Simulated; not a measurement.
A stack in vacuum: TaS2 (1×1) on MoSSe (1×1), started at antiparallel, shifted by (2/3,1/3) (MoSSe trigonal-prismatic (1H); TaS2 trigonal-prismatic (1H); the Se face of MoSSe towards TaS2; facing atoms over hollows or bridges; layers strained to one cell).

Method: PBE+D3(BJ) (plane waves to 420 eV, PAW). Spin–orbit coupling is left out; the runs are not spin-polarised. Its k-point mesh 15×15×1, Fermi–Dirac width 0.05 eV. A dipole correction is on.

### Question
Predict its spacing, binding and band alignment.

### Answer
* **gap between facing atomic planes**: 2.90 Å
* **step of the vacuum level across the stack (top less bottom)**: -0.01 eV
* **in-plane strain of TaS2 against the same sheet relaxed alone**: -2.9 %
* **interaction energy of the frozen layers**: -36.7 meV/Å²
* **interaction energy without the D3 term at this geometry**: +6.3 meV/Å²
* **work functions of the lower and upper faces**: 5.93 and 5.92 eV
* **electron and hole barriers of MoSSe, by shifting the isolated sheet's edges rigidly with the potential inside it**: 1.58 and 0.08 eV
* **work function of the TaS2 layer alone, frozen as in the stack, on the face that meets MoSSe**: 5.80 eV
* **electron barrier by the Schottky–Mott rule, from the layers frozen as in the stack**: 2.23 eV
